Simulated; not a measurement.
Start of a relaxation of (CdS)8/(CdSe)2 wurtzite (11-20) superlattice on CdSe:

```
CELL_PARAMETERS angstrom
      7.59097     0.00000     0.00000
      0.00000     7.15444     0.00000
      0.00000     0.00000    20.67063
ATOMIC_POSITIONS crystal
  Cd 0.00000 0.00000 0.00000
  S  0.00000 0.37600 0.00000
  Cd 0.66667 0.50000 0.00000
  S  0.66667 0.87600 0.00000
  Cd 0.50000 0.00000 0.09849
  S  0.50000 0.37600 0.09849
  Cd 0.16667 0.50000 0.09849
  S  0.16667 0.87600 0.09849
  Cd 0.00000 0.00000 0.19699
  S  0.00000 0.37600 0.19699
  Cd 0.66667 0.50000 0.19699
  S  0.66667 0.87600 0.19699
  Cd 0.50000 0.00000 0.29548
  S  0.50000 0.37600 0.29548
  Cd 0.16667 0.50000 0.29548
  S  0.16667 0.87600 0.29548
  Cd 0.00000 0.00000 0.39397
  S  0.00000 0.37600 0.39397
  Cd 0.66667 0.50000 0.39397
  S  0.66667 0.87600 0.39397
  Cd 0.50000 0.00000 0.49247
  S  0.50000 0.37600 0.49247
  Cd 0.16667 0.50000 0.49247
  S  0.16667 0.87600 0.49247
  Cd 0.00000 0.00000 0.59096
  S  0.00000 0.37600 0.59096
  Cd 0.66667 0.50000 0.59096
  S  0.66667 0.87600 0.59096
  Cd 0.50000 0.00000 0.68946
  S  0.50000 0.37600 0.68946
  Cd 0.16667 0.50000 0.68946
  S  0.16667 0.87600 0.68946
  Cd 0.00000 0.00000 0.79172
  Se 0.00000 0.37600 0.79172
  Cd 0.66667 0.50000 0.79172
  Se 0.66667 0.87600 0.79172
  Cd 0.50000 0.00000 0.89774
  Se 0.50000 0.37600 0.89774
  Cd 0.16667 0.50000 0.89774
  Se 0.16667 0.87600 0.89774
```

The numbers are results of PBE (plane waves to 420 eV, PAW), not measurements. Scalar-relativistic, without spin–orbit coupling. Its k-point mesh 3×4×1, Fermi–Dirac width 0.01 eV.

Held fixed: cell quantities a, b, angles; free forces relaxed under 0.02 eV/Å.

**Question.** What does it relax into, and how much energy is released?

**Answer.** The energy falls by 0.330 eV, and the end has space group Pca2_1, which the start had and the run cannot lower.

```
CELL_PARAMETERS angstrom
      7.59097     0.00000     0.00000
      0.00000     7.15444     0.00000
      0.00000     0.00000    20.46964
ATOMIC_POSITIONS crystal
  Cd 0.99531 0.00637 0.00162
  S  0.99075 0.37227 0.00128
  Cd 0.67136 0.50637 0.00162
  S  0.67592 0.87227 0.00128
  Cd 0.49750 0.00642 0.09878
  S  0.49091 0.37440 0.09910
  Cd 0.16917 0.50642 0.09878
  S  0.17576 0.87440 0.09910
  Cd 0.99887 0.00592 0.19742
  S  0.99059 0.37461 0.19699
  Cd 0.66779 0.50592 0.19742
  S  0.67608 0.87461 0.19699
  Cd 0.49934 0.00549 0.29545
  S  0.49026 0.37431 0.29561
  Cd 0.16733 0.50549 0.29545
  S  0.17641 0.87431 0.29561
  Cd 0.99934 0.00549 0.39401
  S  0.99026 0.37431 0.39384
  Cd 0.66733 0.50549 0.39401
  S  0.67641 0.87431 0.39384
  Cd 0.49887 0.00592 0.49204
  S  0.49059 0.37461 0.49247
  Cd 0.16779 0.50592 0.49204
  S  0.17608 0.87461 0.49247
  Cd 0.99750 0.00642 0.59067
  S  0.99091 0.37440 0.59036
  Cd 0.66917 0.50642 0.59067
  S  0.67576 0.87440 0.59036
  Cd 0.49531 0.00637 0.68784
  S  0.49075 0.37227 0.68818
  Cd 0.17136 0.50637 0.68784
  S  0.17592 0.87227 0.68818
  Cd 0.00836 0.99100 0.78975
  Se 0.99524 0.36923 0.79136
  Cd 0.65830 0.49100 0.78975
  Se 0.67143 0.86923 0.79136
  Cd 0.50836 0.99100 0.89971
  Se 0.49524 0.36923 0.89810
  Cd 0.15830 0.49100 0.89971
  Se 0.17143 0.86923 0.89810
```
